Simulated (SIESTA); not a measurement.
# Short convergence ladders for Ni (Fm-3m, 1 atom in the cell)

```yaml
crystal:
  lattice:
    - [0.00000, 1.75472, 1.75472]
    - [1.75472, 0.00000, 1.75472]
    - [1.75472, 1.75472, 0.00000]
  atoms:
    - { symbol: Ni, position: [0.00000, 0.00000, 0.00000], spin: 1.0 }
```
(The spins are starting values, not results.)

Base method: GGA PBE, numerical atomic orbitals DZP, PseudoDojo PBE standard norm-conserving potentials (rewritten from UPF to PSML) in SIESTA.

Base settings: XC.functional = GGA; XC.authors = PBE; potentials = PseudoDojo PBE standard; PAO.BasisSize = DZP; PAO.EnergyShift = 0.01 Ry; MeshCutoff = 350 Ry; kgrid.MonkhorstPack = 7 7 7; OccupationFunction = MP; OccupationMPOrder = 0; ElectronicTemperature = 100 meV.

Core times come from one kind of shared machine, to one figure; runs under 30 s give none.

**The k-point mesh**

The second cell is the first with its lattice scaled by 0.98.

Only quantities that move along the ladder and can be compared are tabulated.

All rows are ferromagnetic, and the size of the moment itself changes with the mesh.

| kgrid.MonkhorstPack | free energy less the last step's (meV/atom) | energy of the compressed cell less the first (meV/atom) | pressure (GPa) | net moment (μB/atom) |
|---|---|---|---|---|
| 3 3 3 | 85.94 | 55.77 | 7.75 | 1.111 |
| 5 5 5 | 60.81 | 29.36 | 1.54 | 0.964 |
| 7 7 7 | 9.85 | 9.78 | -1.75 | 0.779 |
| 8 8 8 | -1.15 | 11.59 | -2.57 | 0.699 |
| 10 10 10 | -2.65 | 12.61 | -2.32 | 0.731 |
| 15 15 15 | 0.00 | 10.82 | -2.72 | 0.668 |

Coarsest kgrid.MonkhorstPack that holds the net moment within 0.05 μB/atom: not settled: the last two steps still differ by 0.063 μB/atom, over half the tolerance, so the ladder does not show it.

**The k-point mesh at a smearing width of 0.05 eV**

In this ladder: ElectronicTemperature = 50 meV.

Only quantities that move along the ladder and can be compared are tabulated.

The net moment ends lower than in the base run (0.654 against 0.779 μB/atom) because the mesh is finer, not because the smearing is narrower: at 100 meV the 15 15 15 mesh gives 0.668 μB/atom, and at 50 meV the 7 7 7 mesh gives 0.841 μB/atom.

| kgrid.MonkhorstPack | free energy less the last step's (meV/atom) | pressure (GPa) | net moment (μB/atom) | core time / last (rough) |
|---|---|---|---|---|
| 6 6 6 | -27.81 | -3.84 | 0.639 | – |
| 7 7 7 | 7.94 | -1.46 | 0.841 | – |
| 8 8 8 | -2.91 | -2.64 | 0.699 | – |
| 12 12 12 | -0.92 | -2.42 | 0.707 | 0.2 |
| 14 14 14 | 3.00 | -2.64 | 0.666 | 0.4 |
| 21 21 21 | 0.00 | -2.82 | 0.654 | 1 |

State of the pressure at the end of the ladder: still drifting one way, by 0.40 GPa over the last two steps, so the last step is no safe reference.

Coarsest kgrid.MonkhorstPack that holds the free energy within 5 meV/atom: not settled: the last two steps still differ by 3.0 meV/atom, over half the tolerance, so the ladder does not show it.

Coarsest kgrid.MonkhorstPack that holds the net moment within 0.02 μB/atom: not settled: the last two steps still differ by 0.012 μB/atom, over half the tolerance, so the ladder does not show it.

**The width of Gaussian smearing**

In this ladder: kgrid.MonkhorstPack = 12 12 12.

Narrow widths need finer meshes than wide ones, so the last steps can hold mesh noise.

Only quantities that move along the ladder and can be compared are tabulated; pressure and forces are left out, as mesh noise rules them at narrow widths.

The moment shrinks as the smearing widens and is all but gone at 1000 meV, so the free energy steps between rows also hold a change of the magnetic state.

```csv
ElectronicTemperature,free energy less the last step's (meV/atom),net moment (μB/atom),core time / last (rough)
1000 meV,-391.13,0.003,1
500 meV,-97.63,0.545,1.0
300 meV,-33.36,0.648,0.8
100 meV,0.00,0.702,1
```

Widest ElectronicTemperature that holds the free energy within 5 meV/atom: not settled: the last two steps still differ by 33 meV/atom, over half the tolerance, so the ladder does not show it.

Widest ElectronicTemperature that holds the net moment within 0.05 μB/atom: not settled: the last two steps still differ by 0.055 μB/atom, over half the tolerance, so the ladder does not show it.

On the base run: the starting cell has typed, rounded lattice constants, without a prior relaxation at this level. Its lattice was rescaled by up to half a per cent. With one magnetic atom in the cell only a parallel order is possible. Values carry the incompleteness of an atom-centred basis. Without a gap this mesh is coarse (it stands for a supercell whose shortest vector is 17 Å).

Left out of this page: 1 run of the series outside the window shown, repeating another row's setting, or not comparable.
